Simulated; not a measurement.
A 48-atom cell of Ni on the Mo site in monolayer 1H MoS2, charge 0, off equilibrium (a step of a relaxation). Computed with PBE, PAW (plane waves to 420 eV). 3×3×1 Γ-centred k-points, no spin polarisation. The relaxation began from host sites, with small random moves.

```
48
Lattice="12.739 0.000 0.000 -6.369 11.032 0.000 0.000 0.000 20.000" Properties=species:S:1:pos:R:3 pbc="T T T"
Ni     0.025     1.890     9.982
S      1.581     0.936    11.619
S      1.569     0.974     8.434
Mo    -1.545     4.616    10.031
S      0.050     3.709    11.550
S      0.000     3.689     8.496
Mo    -3.177     7.355    10.005
S     -1.587     6.428    11.562
S     -1.587     6.431     8.443
Mo    -4.776    10.159     9.962
S     -3.178     9.188    11.564
S     -3.188     9.200     8.432
Mo     3.235     1.834     9.967
S      4.768     0.919    11.562
S      4.779     0.927     8.434
Mo     1.595     4.545    10.031
S      3.147     3.724    11.557
S      3.222     3.721     8.453
Mo    -0.002     7.359    10.008
S      1.587     6.437    11.556
S      1.597     6.428     8.434
Mo    -1.601    10.112    10.001
S      0.003     9.187    11.557
S      0.003     9.201     8.434
Mo     6.375     1.844    10.005
S      7.969     0.919    11.567
S      7.955     0.925     8.436
Mo     4.780     4.602     9.993
S      6.368     3.670    11.567
S      6.363     3.676     8.443
Mo     3.177     7.354     9.996
S      4.772     6.433    11.555
S      4.773     6.443     8.440
Mo     1.592    10.121     9.997
S      3.190     9.189    11.557
S      3.186     9.186     8.443
Mo     9.549     1.893    10.024
S     11.153     0.958    11.608
S     11.150     0.860     8.435
Mo     7.957     4.600     9.993
S      9.559     3.694    11.505
S      9.543     3.692     8.380
Mo     6.363     7.348     9.999
S      7.955     6.431    11.559
S      7.958     6.441     8.432
Mo     4.807    10.063    10.015
S      6.353     9.216    11.616
S      6.384     9.251     8.445
```

Question: Which atoms (counted from 1) feel the largest forces, and how much energy is released by the end of this relaxation?

Answer: 
```tsv
atom	Fx	Fy	Fz	size (eV/Å)
Mo16	0.33	1.90	-0.61	2.02
Mo37	0.15	-1.53	-0.62	1.66
Mo10	0.34	-0.77	1.34	1.59
Mo4	-0.79	0.23	-1.12	1.39
Mo13	-0.96	0.38	0.60	1.19
Mo46	-0.80	0.87	-0.02	1.18
```
Relaxation lowers the energy by 1.53 eV.
